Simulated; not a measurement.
A structure of InS on GaSe (the planes next to the gap being Se below and S above; InS a predicted or substrate-bound sheet, here free; layers strained to one cell) off equilibrium:

```
CELL_PARAMETERS angstrom
      3.77091     0.00000     0.00000
     -1.88546     3.26571     0.00000
      0.00000     0.00000    31.10000
ATOMIC_POSITIONS crystal
  Se 0.66667 0.33333 0.28939
  Ga 0.33333 0.66667 0.32701
  Ga 0.33333 0.66667 0.40611
  Se 0.66667 0.33333 0.44373
  S  0.33333 0.66667 0.54341
  In 0.00000 0.00000 0.58167
  In 0.00000 0.00000 0.67235
  S  0.33333 0.66667 0.71061
```

Method: PBE (plane waves to 420 eV, PAW). Spin–orbit coupling is left out. Its k-point mesh 9×9×1, Fermi–Dirac width 0.01 eV. A dipole correction is on.

Question: What forces act on the atoms (eV/Å, in the order given)?

Answer: 
```csv
atom,Fx,Fy,Fz
Se1,0.000,0.000,-0.170
Ga2,0.000,0.000,0.117
Ga3,0.000,0.000,-0.142
Se4,0.000,0.000,0.048
S5,0.000,0.000,-0.471
In6,0.000,0.000,0.596
In7,0.000,0.000,-0.558
S8,0.000,0.000,0.580
```
